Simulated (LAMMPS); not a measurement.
Symmetric tilt boundaries about [001] in BN (zinc blende) at 0 K, each the lowest of many starting structures.

Computed with classical force field (static), pair style extep, file BN.extep (LAMMPS). This potential was developed for hexagonal BN, so boundaries in zinc blende lie outside its main domain and the energies may be far off.

```csv
rotation (°),energy,Σ,excess volume,plane
22.6,7.89 J/m²,13,0.73 Å,(510)
36.9,7.92 J/m²,5,0.89 Å,(310)
53.1,8.17 J/m²,5,0.35 Å,(210)
67.4,8.79 J/m²,13,0.63 Å,(320)
```

Caution (rows 22.6; 67.4): the lowest energy was reached by under three starts, so a lower structure may have been missed.

Caution: in zinc blende a boundary also has a polarity, which the axes of the two grains fix.
